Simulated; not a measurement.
**Antifluorite Na2O**

Method: r²SCAN-D4 (plane waves, PAW).

Run with plane-wave cutoff 560 eV, 10×10×10 k mesh, Fermi–Dirac smearing 0.01 eV, scalar-relativistic PAW data made under PBE.

Cell (relaxed at this level):

```
CELL_PARAMETERS angstrom
      0.00000     2.74371     2.74371
      2.74371     0.00000     2.74371
      2.74371     2.74371     0.00000
ATOMIC_POSITIONS crystal
  Na 0.25000 0.25000 0.25000
  Na 0.75000 0.75000 0.75000
  O  0.00000 0.00000 0.00000
```

```json
{
  "bulk_modulus": "53.2 GPa",
  "band_gap": "2.64 eV",
  "smallest_direct_gap_on_the_k_points_sampled": "2.65 eV",
  "pressure derivative B′ of the bulk modulus": "4.5"
}
```

Computed values are for the static lattice.

The program is a first-principles code.
